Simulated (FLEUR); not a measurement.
Worked example: self-consistent single point of TlCl (Fm-3m, 2 atoms in the cell) in FLEUR.

Method: LDA (Vosko-Wilk-Nusair), all-electron FLAPW (FLEUR), scalar-relativistic valence.

The change in words: lattice scaled by 0.98. Reference geometry:
```
CELL_PARAMETERS angstrom
      0.00000     3.21955     3.21955
      3.21955     0.00000     3.21955
      3.21955     3.21955     0.00000
ATOMIC_POSITIONS crystal
  Tl 0.00000 0.00000 0.00000
  Cl 0.50000 0.50000 0.50000
```

Reference input (self-consistent single point, DFT, LDA (Vosko-Wilk-Nusair), all-electron FLAPW (FLEUR), scalar-relativistic valence): Kmax = 3.8 1/bohr; GmaxXC = 15.2 1/bohr; xcFunctional = vwn; jspins = 1; l_soc = F; mode = hist; fermiSmearingEnergy = 0.00036749 Htr; mesh (inpgen div1-3) = 5 5 5; inpgen gamma flag = false; Gmax = 15.2 1/bohr; numbands = 0; maxIterBroyd = 99. This run's input differs from it in these lines:

```diff
@@ -3,5 +3,5 @@
 &input film=f /
-0.0000000000 6.0840677445 6.0840677445
-6.0840677445 0.0000000000 6.0840677445
-6.0840677445 6.0840677445 0.0000000000
+-0.0000000000 5.9623863896 5.9623863896
+5.9623863896 0.0000000000 5.9623863896
+5.9623863896 5.9623863896 -0.0000000000
 1.0
@@ -44,5 +44,5 @@
          <bravaisMatrix>
-            <row-1>    0.0000000000000000     6.0840677445000004     6.0840677445000004</row-1>
-            <row-2>    6.0840677445000004     0.0000000000000000     6.0840677445000004</row-2>
-            <row-3>    6.0840677445000004     6.0840677445000004     0.0000000000000000</row-3>
+            <row-1>    0.0000000000000000     5.9623863895999998     5.9623863895999998</row-1>
+            <row-2>    5.9623863895999998     0.0000000000000000     5.9623863895999998</row-2>
+            <row-3>    5.9623863895999998     5.9623863895999998     0.0000000000000000</row-3>
          </bravaisMatrix>
```

The program printed (abridged):

```
 Iteration:     1   Distance:       5.73254938 me/bohr^3
 Iteration:     2   Distance:       5.14274039 me/bohr^3
 Iteration:     3   Distance:       2.46037644 me/bohr^3
 Iteration:     4   Distance:       1.84228527 me/bohr^3
 Iteration:     5   Distance:       0.81466944 me/bohr^3
   [... 5 lines left out ...]
 Iteration:    11   Distance:       0.00013806 me/bohr^3
 Iteration:    12   Distance:       0.00016084 me/bohr^3
 Iteration:    13   Distance:       0.00009094 me/bohr^3
 Iteration:    14   Distance:       0.00000618 me/bohr^3
 Run finished successfully
 Stop message:
   Structural relaxation: Done

[file out, last iteration]
             iter=     15
[...]
          total density-effective poten   -3.6745696895E+04
          total charge density-energy d   -3.9777012071E+02
 Updated energy parameters for spin:           1
[...]
 fermi energy and band-weighting factors:

[...]
FERMIE:
          first approx. to ef    (T=0)  :   0.080173 htr   (energy of the highest occ. eigenvalue)
          number of occ. states  (T=0)  :        100
          first approx. to seigv (T=0)  :  -3.622383 htr
          sum of weights of occ. states :  10.000000
          sum of semicore charge        :   0.000000 e
FERHIS:  Fermi-Energy by histogram:
          bandgap                     :   0.098668 htr
   [... lines left out ...]
          charge neutrality (T=0)     :   0.000000    (zero if the highest occ. eigenvalue is "entirely" occupied)
 Direct bandgap for spin            1 :    9.8668292010628753E-002  Htr
 ---->    free energy=                    -20738.2157546577 htr
   [... lines left out ...]
      extrapolation for T->0
 ---->    total electron energy=          -20738.2157546577 htr
 ***** TOTAL FORCES ON ATOMS *****
 TOTAL FORCE FOR ATOM TYPE=  1  X=  0.000   Y=  0.000   Z=  0.000
                       FX_TOT= 0.000000 FY_TOT= 0.000000 FZ_TOT= 0.000000
 TOTAL FORCE FOR ATOM TYPE=  2  X=  5.962   Y=  5.962   Z=  5.962
                       FX_TOT= 0.000000 FY_TOT= 0.000000 FZ_TOT= 0.000000
 Structural relaxation: Done
```

The run converged in 14 iterations. FLEUR gives forces in its relaxation mode, with a further iteration, so its stop message speaks of a relaxation. Against the reference run the free energy drops by 23.4 meV/atom and the gap on the mesh goes from 2.810 to 2.685 eV.

The starting cell comes from a database of computed structures (which also holds hypothetical and non-ambient phases and stackings), without a prior relaxation at this level. For this run, on top of that: lattice scaled by 0.98. Spin-orbit coupling is off. Values depend on the basis (sphere radii, cutoffs, local orbitals), which need not be converged.

Cost on one core of a shared machine: roughly 40 s.
